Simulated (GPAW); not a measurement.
Input and output of a self-consistent single point for LiI (Fm-3m, 2 atoms in the cell) (GPAW).

Computed with PBE, GPAW PAW datasets PBE (gpaw-data 1.0.1) (plane waves; GPAW).

```xyz
2
Lattice="0.0000 2.9394 2.9394 2.9394 0.0000 2.9394 2.9394 2.9394 0.0000" Properties=species:S:1:pos:R:3 pbc="T T T"
Li     0.0000     0.0000     0.0000
I      2.9394     2.9394     2.9394
```

Reference input (self-consistent single point, DFT PBE, plane waves, GPAW PAW datasets PBE (gpaw-data 1.0.1)): mode = pw; ecut = 600 eV; xc = PBE; kpts = 5 5 5; mesh shift (steps) = 0 0 0; occupations.name = fermi-dirac; occupations.width = 0 eV; nbands = -4; convergence.density = 1e-05 e/electron; convergence.bands = -2; symmetry.symmorphic = false; symmetry.tolerance = 0.0005. This run's input differs from it in these lines:

```diff
@@ -14,3 +14,3 @@
             xc='PBE',
-            kpts=(5, 5, 5),
+            kpts=(13, 13, 13),
             occupations={'name': 'fermi-dirac', 'width': 0.0},
```

Output (repeated stretches shortened):

```
     iter     time        total  log10-change:
                         energy   eigst   dens
iter:   1 --:--:--    -5.773765   +0.19
iter:   2 --:--:--    -5.775407   -0.39  -1.39
iter:   3 --:--:--    -5.786145   -1.13  -1.41
iter:   4 --:--:--    -5.785923   -1.96  -2.25
iter:   5 --:--:--    -5.785930c  -2.41  -2.70
iter:   6 --:--:--    -5.785927c  -2.80  -2.71
iter:   7 --:--:--    -5.785653c  -3.06  -2.71
iter:   8 --:--:--    -5.785670c  -3.52  -2.82
iter:   9 --:--:--    -5.785589c  -3.99  -2.89
   [... 4 lines left out ...]
iter:  14 --:--:--    -5.785644c  -5.61  -3.67
iter:  15 --:--:--    -5.785644c  -2.67  -3.94
iter:  16 --:--:--    -5.785644c  -2.52  -3.96
iter:  17 --:--:--    -5.785644c  -4.75  -4.83
iter:  18 --:--:--    -5.785644c  -6.19  -5.41c
iter:  19 --:--:--    -5.785644c  -2.42  -4.76
iter:  20 --:--:--    -5.785644c  -4.13  -5.64c
iter:  21 --:--:--    -5.785644c  -5.54  -5.75c
iter:  22 --:--:--    -5.785644c  -6.89  -5.78c
iter:  23 --:--:--    -5.785644c  -8.09c -5.76c
Converged after 23 iterations.

Dipole moment: (-0.000000, -0.000000, -0.000000) |e|*Ang

Energy contributions relative to reference atoms: (reference = -193743.583487)

Kinetic:        +10.726755
Potential:      -10.437311
External:        +0.000000
XC:              -6.056592
Entropy (-ST):   +0.000000
Local:           -0.018496
SIC:             +0.000000
--------------------------
Free energy:     -5.785644
Extrapolated:    -5.785644

Showing only first 2 kpts
 Kpt  Band  Eigenvalues  Occupancy
  0     2      2.50977    2.00000
  0     3      2.50977    2.00000
  0     4      7.07166    0.00000
  0     5     12.38623    0.00000

  1     2      2.41167    2.00000
  1     3      2.41167    2.00000
  1     4      7.40971    0.00000
  1     5     10.94656    0.00000

Fermi level: 4.71758

Gap: 4.390 eV
Transition (v -> c):
   [... lines left out ...]
Direct/indirect transitions are different
Direct gap: 4.562 eV
Transition at: (s=0, k=0, n=3, [0.00, 0.00, 0.00])
Energy (eV): -5.785644

Forces in eV/Ang:
  0 Li    0.00000    0.00000   -0.00000
  1 I     0.00000    0.00000   -0.00000

Stress tensor:
    -0.010628     0.000000     0.000000
     0.000000    -0.010628     0.000000
     0.000000     0.000000    -0.010628
Stress (GPa, Voigt): [-1.7028 -1.7028 -1.7028  0.      0.      0.    ]
```

The run converged in 23 iterations. GPAW prints stress with tension positive. Against the reference run the free energy goes down by 2.1 meV/atom, the pressure hardly changes (1.76 to 1.70 GPa) and the gap on the mesh goes from 4.561 to 4.390 eV.

The starting cell comes from a database of computed structures (which also holds hypothetical and non-ambient phases and stackings), without a prior relaxation at this level. Its lattice was rescaled by a random factor within 2.5 % of one. Spin-orbit coupling is off.
